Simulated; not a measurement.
Input and output of a self-consistent single point for In2NiS4 (Fd-3m, 14 atoms in the cell) (unnamed code).

Method of the run: LDA (PW92), default PAW files made with PBE (plane waves; the unnamed code).

```
CELL_PARAMETERS angstrom
      0.00000     5.16848     5.16848
      5.16848     0.00000     5.16848
      5.16848     5.16848     0.00000
ATOMIC_POSITIONS crystal
  In 0.62500 0.62500 0.62500
  In 0.12500 0.62500 0.62500
  In 0.62500 0.62500 0.12500
  In 0.62500 0.12500 0.62500
  Ni 0.00000 0.00000 0.00000
  Ni 0.25000 0.25000 0.25000
  S  0.38400 0.38400 0.38400
  S  0.40200 0.86600 0.86600
  S  0.38400 0.38400 0.84800
  S  0.86600 0.40200 0.86600
  S  0.84800 0.38400 0.38400
  S  0.86600 0.86600 0.86600
  S  0.38400 0.84800 0.38400
  S  0.86600 0.86600 0.40200
```
Moments meant for the start (each program seeds them in its own way; μB, in the order of the atoms In In In In Ni Ni S S S S S S S S): 0.0 0.0 0.0 0.0 2.0 2.0 0.0 0.0 0.0 0.0 0.0 0.0 0.0 0.0.

Reference input (self-consistent single point, DFT, LDA (PW92), plane waves, default PAW files made with PBE): basis.ecutwfc = 30.9 Ry; kpoints.mp_grid.grid = 3 3 3; hamiltonian.xc = lda; hamiltonian.pseudopotentials = {kind: paw} (the program's default PAW files); magnetization.spin_polarized = true; scf.occupations.method = gaussian; scf.occupations.width = 0.02 Ry. This run's input differs from it in these lines:

Unnamed-code input:
```diff
@@ -24,3 +24,3 @@
   mp_grid:
-    grid: [3, 3, 3]
+    grid: [4, 4, 4]
 hamiltonian:
@@ -34,3 +34,3 @@
     method: gaussian
-    width: 0.02 Ry
+    width: 0.0073 Ry
 output:
```

The program printed (abridged):

```
SCF iter   1: F=—  HF=-40341.018022 eV  |F-HF|=—  |Δ(HF+E_count)|=         —  Δρ=5.18e-2 (↑4.79e-2 ↓5.18e-2)  dr2=3.28e1  dr2_m=2.43e-1  M=4.000 μB ∫|m|=4.215 μB  β_m=0.30  ethr=3.10e-3  ⟨swp⟩=7.8  Hψ=5524  notcnv=0  defer=1
Mixer restart at iter 1: flushing history
all-band conjugate gradients solve this SCF's bands
preconditioner: auto → Kerker (q_TF=auto, 2.425 Å⁻¹)
   [... lines left out ...]
SCF iter  14: F=—  HF=-40335.748341 eV  |F-HF|=—  |Δ(HF+E_count)|=   5.74e-8  Δρ=1.75e-6 (↑1.06e-6 ↓1.75e-6)  dr2=2.09e-8  dr2_m=4.23e-10  M=3.951 μB ∫|m|=3.968 μB  β_m=0.97  ethr=1.14e-10  ⟨swp⟩=2.0  Hψ=1834  notcnv=0  defer=132
SCF iter  15: F=-40335.748341 eV  HF=-40335.748341 eV  |F-HF|=1.70e-9  |Δ(HF+E_count)|=  5.82e-11  Δρ=9.93e-7 (↑2.57e-7 ↓9.93e-7)  dr2=3.23e-9  dr2_m=6.38e-10  M=3.951 μB ∫|m|=3.968 μB  ethr=1.54e-11  ⟨swp⟩=10.5  Hψ=5310  notcnv=0
SCF 1 converged in 15 iterations: F = -40335.748341 eV  dr2 = 3.23e-9
WARN: an SCF from antiferromagnetic starting moments (0.00, 0.00, 0.00, 0.00, -2.00, 2.00, 0.00, 0.00, 0.00, 0.00, 0.00, 0.00, 0.00, 0.00 Bohr magnetons, atom …
Magnetization: 3.9512 μB (69.9756 up, 66.0244 down)
   [... lines left out ...]
Absolute magnetization: 3.9658 μB (∫|ρ↑−ρ↓|, with the PAW one-centre terms)
Free energy (F): -40335.748341 eV
Fermi energy:    8.014571 eV
   [... lines left out ...]
  atom  14  S     -1.44638439    -1.44638439     1.44638439
--- Stress (GPa, compression-positive) ---
        4.365129       0.000000       0.000000
        0.000000       4.365129      -0.000000
        0.000000      -0.000000       4.365129
  P = ⅓ Tr σ = 4.3651 GPa (43.651 kbar)
  The stress holds the Pulay correction. Without it, at fixed plane waves, as pw.x and ABINIT print it: P = 4.3252 GPa
```

The run converged in 15 iterations. Against the reference run the free energy goes up by 10.5 meV/atom, the pressure goes from 4.24 to 4.37 GPa, the largest force goes from 2.538 to 2.505 eV/Å and the size of the net moment goes from 0.23 to 0.28 μB/atom.

The starting cell comes from a database of published, mostly measured structures (it also holds non-ambient and calculated ones), without a prior relaxation at this level. Its lattice was rescaled by a random factor within 2.5 % of one. The cell is a normal spinel, with all Ni on tetrahedral and all In on octahedral sites; the real compound is an inverse spinel, with Ni on octahedral sites, so this cation order is hypothetical. The magnetic order is the one reached from the typed start; others were not searched systematically. The state shown is ferromagnetic. The program warned, from an SCF with antiferromagnetic starting moments, that another magnetic order lies lower. With a pressure of about 4 GPa the cell is away from its equilibrium volume at this level. Forces in this geometry exceed 1 eV/Å. The unnamed code's pressure includes its estimate of the finite-basis (Pulay) stress.
